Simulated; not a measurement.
A periodic model of liquid or glassy (it is in mid-quench) Zr$_{30}$O$_{60}$: The frame is taken from the quench, at a set temperature of 2392 K (mean kinetic temperature of the ramp that ends there 2438 K), run with the CHGNet potential and a short-range wall. O atoms were pushed apart under 1.9 Å during the dynamics, to hinder bonds among them. The volume is set by the preparation, not predicted. It is a model cell: composition and starting density were chosen by hand, and all elements were melted together. The stretch lasted under a few ps.

```xyz
90
Lattice="10.5290 0.0000 0.0000 0.0000 10.5290 0.0000 0.0000 0.0000 10.5290" Properties=species:S:1:pos:R:3 pbc="T T T"
Zr     4.7268     1.1802     0.8293
Zr     2.1761     1.3543     4.8586
Zr     8.3098     8.1353     0.9520
Zr     1.4833     0.3824    10.0296
Zr     4.6600     6.0737     0.9555
Zr     2.2733     7.6732     4.9752
Zr     4.3946     0.9177     8.0411
Zr     5.9070     9.3430     3.1577
Zr     8.5164     1.3405     0.8046
Zr     6.7891     3.2411     8.9998
Zr     0.9633     2.8015     1.7114
Zr     1.6222     7.1099     8.4567
Zr     9.9527     4.9780    10.3196
Zr    10.1361     2.4825     7.9230
Zr     3.9902     4.6661     3.8531
Zr     8.8406     1.4171     4.2676
Zr     0.6039     9.8434     2.6200
Zr     8.5506     6.9039     7.9822
Zr     5.4470     8.5585     9.5586
Zr     1.8767     7.4577     1.2304
Zr     7.4475     4.1559     1.7818
Zr     0.4890    10.1250     6.5597
Zr     8.2241    10.3821     8.3873
Zr     9.0577     6.8614     4.1908
Zr     4.9034     5.7331     6.9495
Zr     2.7395     3.8090     9.1454
Zr     5.6351     1.4682     4.8411
Zr     6.3760     8.6205     6.2561
Zr     0.6389     4.4025     5.8036
Zr     7.5433     4.4901     5.5050
O      8.5230     8.8379     7.0549
O      3.0819     6.4487     7.2500
O      1.2810     1.7287     6.8793
O      9.5427     5.6230     6.6486
O      3.9649     1.3635     6.2624
O      8.7677     0.3334     2.5256
O      7.5778     8.1183     3.0351
O      0.2470     0.7895     1.0734
O      2.1865     3.8544     4.4520
O      0.0687     0.6347     4.7646
O      8.9256     4.0198     8.9403
O      8.4211     5.9494     0.9808
O      4.2633    10.2463     9.5342
O      5.9392     7.6890     1.0420
O      1.8363     8.1028     3.2279
O      4.3534     2.6166     4.0922
O      7.3778     6.7882     5.5392
O      2.7157     1.5790     0.8892
O     10.4806     8.3577     1.0568
O      8.0845     1.6178     9.3779
O     10.1011     8.6467     4.3124
O      0.4932     4.6929     1.2679
O      1.5211     9.2413     8.3728
O      1.4792     5.6901     9.7970
O      5.5524     5.3004     2.4001
O      5.4923     4.4298     5.3536
O      4.8857     8.7764     5.0579
O      4.9092     4.2507     8.4722
O     10.1912     2.5527     3.1351
O      6.4843     2.0311     7.3007
O      8.3817     9.9252    10.4650
O      3.5020     7.2805    10.1895
O      2.0391     9.4367     0.7395
O      3.6884     4.1974     0.3840
O      2.3368     9.7055     5.7173
O      1.8807     0.7298     2.9398
O      5.5580     9.9115     1.2183
O      8.1130     5.1195     3.6241
O      5.4273     1.8793     9.7280
O     10.1529     0.3080     8.4979
O      0.2973     7.3038     7.1637
O      5.5807     7.5462     7.8041
O      0.7489     6.1217     4.5661
O      5.0628     0.6281     3.1262
O      8.9061     3.1597     0.8856
O      0.8271     2.5968     9.7841
O      2.9757     6.2393     2.0688
O      8.7899     0.8862     6.5434
O      1.4064     4.2763     7.6063
O      7.4652     2.9500     4.0001
O      6.7466    10.3632     4.5889
O      6.6441     4.5752     0.0467
O      6.8164     5.2724     7.5146
O      6.7502     2.1989     1.2812
O      9.4455     3.3007     5.9508
O      6.0983     9.8598     8.0277
O      9.8045     6.7696     9.5499
O      3.8248     6.3323     5.0295
O      7.4315     7.8290     9.3411
O      2.6876     1.6602     8.8518
```

These are PBE, scalar-relativistic without spin-orbit coupling (plane waves to 420 eV, PAW) values and carry that method's errors. Sampling: the zone centre alone; Fermi-Dirac width 0.1 eV; no spin polarisation.

### Question
What static pressure (without the ions' kinetic part) does the frame have on this sampling and cutoff?

### Answer
1.40 GPa

### Question
What forces act on the atoms?

### Answer

| atom | Fx | Fy | Fz |
|---|---|---|---|
| Zr1 | -0.17 | -0.86 | 2.07 |
| Zr2 | 1.38 | 0.85 | 0.16 |
| Zr3 | -0.39 | -2.34 | -1.12 |
| Zr4 | 1.22 | -0.40 | -1.34 |
| Zr5 | 0.17 | -1.72 | -3.47 |
| Zr6 | -0.68 | -1.63 | 2.61 |
| Zr7 | 3.45 | 2.08 | 2.39 |
| Zr8 | -1.17 | -1.59 | -2.16 |
| Zr9 | -0.79 | -3.18 | 0.59 |
| Zr10 | -0.46 | 1.89 | -1.35 |
| Zr11 | 0.02 | -1.21 | -0.76 |
| Zr12 | 0.49 | 2.20 | -0.24 |
| Zr13 | -1.41 | 0.72 | -0.78 |
| Zr14 | -1.33 | -1.22 | 0.95 |
| Zr15 | 1.21 | -0.33 | 0.12 |
| Zr16 | 0.61 | 0.17 | 0.60 |
| Zr17 | -2.57 | -0.21 | 0.19 |
| Zr18 | 1.74 | -1.50 | -1.84 |
| Zr19 | -1.19 | -0.09 | 2.69 |
| Zr20 | -1.60 | 0.94 | -3.76 |
| Zr21 | -1.58 | 1.27 | 0.86 |
| Zr22 | -2.27 | -1.62 | 2.80 |
| Zr23 | -1.74 | -0.17 | -0.67 |
| Zr24 | 0.40 | 1.96 | 1.58 |
| Zr25 | 0.60 | -1.74 | 0.78 |
| Zr26 | 1.26 | -0.06 | 2.65 |
| Zr27 | -0.07 | 2.51 | 2.20 |
| Zr28 | 1.39 | 0.17 | 0.48 |
| Zr29 | -0.87 | 2.79 | -1.19 |
| Zr30 | 0.82 | 0.49 | 1.44 |
| O31 | -0.38 | -0.90 | -0.26 |
| O32 | -1.15 | 0.50 | 1.08 |
| O33 | -1.20 | -1.04 | -2.66 |
| O34 | -2.00 | -1.39 | -2.60 |
| O35 | -1.08 | -0.56 | -4.35 |
| O36 | -0.04 | -1.12 | 2.16 |
| O37 | 1.74 | -0.28 | -0.83 |
| O38 | -1.40 | 0.71 | -0.59 |
| O39 | -0.86 | -1.53 | 0.16 |
| O40 | 3.13 | -0.71 | 0.17 |
| O41 | -0.07 | -1.38 | -2.42 |
| O42 | 1.09 | 0.97 | 1.07 |
| O43 | -1.48 | -2.37 | 2.19 |
| O44 | 0.31 | -1.12 | -1.47 |
| O45 | 0.24 | 2.23 | -2.47 |
| O46 | -2.37 | 2.36 | -1.92 |
| O47 | 0.05 | 1.24 | -0.04 |
| O48 | 0.52 | 0.64 | -0.21 |
| O49 | -1.97 | -0.63 | 2.33 |
| O50 | 0.46 | 1.04 | -1.17 |
| O51 | 0.17 | -0.15 | -0.48 |
| O52 | 2.69 | -1.38 | 4.19 |
| O53 | 0.63 | 1.17 | 0.45 |
| O54 | 0.40 | -1.50 | 0.84 |
| O55 | 0.35 | -2.40 | 3.96 |
| O56 | -0.06 | 0.60 | 0.05 |
| O57 | -0.30 | -0.42 | -1.29 |
| O58 | -3.79 | 0.01 | -1.17 |
| O59 | 0.39 | 0.42 | 0.56 |
| O60 | -1.20 | 0.35 | -1.06 |
| O61 | -0.19 | -0.81 | -0.11 |
| O62 | 0.54 | 1.30 | -0.19 |
| O63 | 0.83 | -0.36 | 1.38 |
| O64 | -0.88 | 0.02 | -0.88 |
| O65 | -1.46 | 0.55 | -0.98 |
| O66 | 1.52 | 0.94 | 2.77 |
| O67 | 0.36 | 0.78 | -1.17 |
| O68 | 1.37 | 1.64 | 0.45 |
| O69 | -0.47 | 0.69 | -1.71 |
| O70 | 2.60 | 1.13 | 0.40 |
| O71 | 0.24 | 2.14 | -1.60 |
| O72 | -1.27 | -1.13 | -1.97 |
| O73 | -0.39 | 0.14 | 0.63 |
| O74 | -0.87 | 0.24 | -0.12 |
| O75 | 3.30 | 3.31 | -0.10 |
| O76 | -1.61 | 1.51 | 0.17 |
| O77 | 2.53 | -2.55 | 2.66 |
| O78 | 1.04 | 0.09 | 0.19 |
| O79 | -0.75 | -0.61 | -0.58 |
| O80 | -1.48 | -2.56 | 1.31 |
| O81 | 3.34 | -0.08 | 2.35 |
| O82 | -1.46 | 0.18 | -0.62 |
| O83 | 2.69 | -0.51 | -0.27 |
| O84 | -1.22 | -0.72 | 1.11 |
| O85 | 0.44 | -0.82 | -0.16 |
| O86 | 0.84 | 1.08 | -1.62 |
| O87 | -0.47 | 1.83 | -1.61 |
| O88 | -0.20 | -0.53 | -1.68 |
| O89 | -0.44 | 1.07 | 2.20 |
| O90 | 2.20 | 0.52 | -0.98 |
(forces in eV/Å)
